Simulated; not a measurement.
Starting geometry of a relaxation of a model of amorphous Zr$_{20}$O$_{41}$Sr, as a machine-learned potential (CHGNet) left it. It is a model cell: composition and starting density were chosen by hand, and all elements were melted together.

```
CELL_PARAMETERS angstrom
      9.30385     0.00000     0.00000
      0.00000     9.30385     0.00000
      0.00000     0.00000     9.30385
ATOMIC_POSITIONS crystal
  Zr 0.93654 0.74037 0.08742
  Zr 0.40529 0.02262 0.82683
  Zr 0.24731 0.22357 0.42408
  Zr 0.05070 0.02907 0.81944
  Zr 0.23844 0.85662 0.50711
  Zr 0.59575 0.48102 0.58972
  Zr 0.26176 0.36734 0.75803
  Zr 0.89095 0.59102 0.77044
  Zr 0.36833 0.61042 0.27149
  Zr 0.69292 0.48141 0.23840
  Zr 0.03422 0.57543 0.43249
  Zr 0.89518 0.94646 0.41811
  Zr 0.39046 0.26764 0.09540
  Zr 0.23869 0.92513 0.17118
  Zr 0.71628 0.89198 0.71823
  Zr 0.92620 0.27366 0.58799
  Zr 0.51628 0.62495 0.93630
  Zr 0.71988 0.26284 0.89294
  Zr 0.59400 0.13535 0.47057
  Zr 0.63089 0.93751 0.10563
  O  0.68700 0.70506 0.08643
  O  0.22830 0.15598 0.87406
  O  0.07456 0.92087 0.01817
  O  0.00961 0.77596 0.52928
  O  0.49583 0.23614 0.89788
  O  0.12114 0.99549 0.38118
  O  0.70101 0.28180 0.65682
  O  0.63439 0.34762 0.39949
  O  0.36143 0.71461 0.06984
  O  0.31841 0.38935 0.28448
  O  0.05411 0.35291 0.40327
  O  0.53868 0.83655 0.86709
  O  0.57273 0.09763 0.24731
  O  0.84005 0.15725 0.42290
  O  0.43048 0.53134 0.75468
  O  0.70527 0.48823 0.84951
  O  0.24857 0.63143 0.46894
  O  0.08591 0.48428 0.69140
  O  0.90277 0.02146 0.65521
  O  0.55418 0.59854 0.38899
  O  0.85200 0.49185 0.55740
  O  0.37620 0.05488 0.48363
  O  0.51003 0.47354 0.11081
  O  0.39884 0.32728 0.57456
  O  0.41117 0.00865 0.04967
  O  0.83193 0.91054 0.21109
  O  0.22441 0.15470 0.19484
  O  0.13761 0.20072 0.62443
  O  0.11336 0.72557 0.23064
  O  0.69227 0.68267 0.66526
  O  0.94006 0.23326 0.83955
  O  0.72588 0.03594 0.93934
  O  0.97246 0.56062 0.97193
  O  0.26253 0.40274 0.98005
  O  0.69111 0.92228 0.49126
  O  0.89506 0.80208 0.84341
  O  0.56158 0.04938 0.68576
  O  0.23252 0.91069 0.72701
  O  0.36931 0.83386 0.32535
  O  0.76805 0.32639 0.09813
  O  0.88838 0.57966 0.26184
  Sr 0.03120 0.34056 0.10818
```

All values below come from PBE, scalar-relativistic without spin-orbit coupling (plane waves to 420 eV, PAW). Sampling: the zone centre alone; Fermi-Dirac width 0.02 eV; no spin polarisation. The cell may change its shape at fixed volume.

Neighbours within Zr-Zr 3.41 Å, Zr-O 2.72 Å, Zr-Sr 3.80 Å, O-O 1.58 Å, O-Sr 3.13 Å, Sr-Sr 4.18 Å count as bonded. Two cations that share two anions don't count as bonded, nor two that share one unless they lie closer than Zr-Zr 3.32 Å, Zr-Sr 3.69 Å, Sr-Sr 4.07 Å.

Problem. What does the relaxation do?

Solution. The energy falls by 17 meV/atom in 19 steps, and the largest force component goes from 0.71 to 0.021 eV/Å. Self-consistency was reached. Stress components of up to 0.2 GPa stay. Mean coordination at one set of cut-offs (metal atoms count anions alone where O, N, F or Cl are present): Zr 6.65 to 6.55, O 3.41 to 3.39, Sr 7.00 to 8.00.

Problem. Which 6 atoms move most, and how (Å, apart from the cell's own change and a common shift)?

Solution. 
```
atom     dx     dy     dz
----  -----  -----  -----
O29    0.96  -0.06   0.50
O33    0.24  -0.55   0.08
O21    0.35  -0.07  -0.44
Zr13  -0.24   0.23  -0.33
O43    0.25  -0.27  -0.23
Zr9    0.13   0.13   0.38
```
